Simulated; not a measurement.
**(Zn,Cd)Se alloys, zinc blende start, 54-atom cells**

Cells and atoms relaxed. Order is of the mixed sites (0 random, negative unlike neighbours favoured); cells of high symmetry are ordered arrangements. Sheared cells and those that changed their type are left out. Enthalpies are against end members in the zinc blende type. The zinc blende type need not be the stable form of CdSe, so that mixing against the stable forms can cost more.

These are PBE (plane waves to 420 eV, PAW) values and carry that method's errors. Scalar-relativistic, without spin–orbit coupling; PBE gaps are too small against experiment.

```json
[
 {"site fractions": "Zn 0.185, Cd 0.815", "space group": "P1", "order in the first shell": "-0.02", "volume (Å³/atom)": "[?]", "mixing enthalpy (meV a site of the first mixed sublattice)": "16", "PBE gap (eV)": "[?]"},
 {"site fractions": "Zn 0.333, Cd 0.667", "space group": "P1", "order in the first shell": "-0.11", "volume (Å³/atom)": "27.53", "mixing enthalpy (meV a site of the first mixed sublattice)": "20", "PBE gap (eV)": "0.62"},
 {"site fractions": "Zn 0.444, Cd 0.556", "space group": "P1", "order in the first shell": "+0.03", "volume (Å³/atom)": "26.86", "mixing enthalpy (meV a site of the first mixed sublattice)": "33", "PBE gap (eV)": "0.65"}
]
```

Question: Fill in the missing entries.

Answer: 
- Zn 0.185, Cd 0.815, PBE gap (eV): 0.56
- Zn 0.185, Cd 0.815, volume (Å³/atom): 28.50
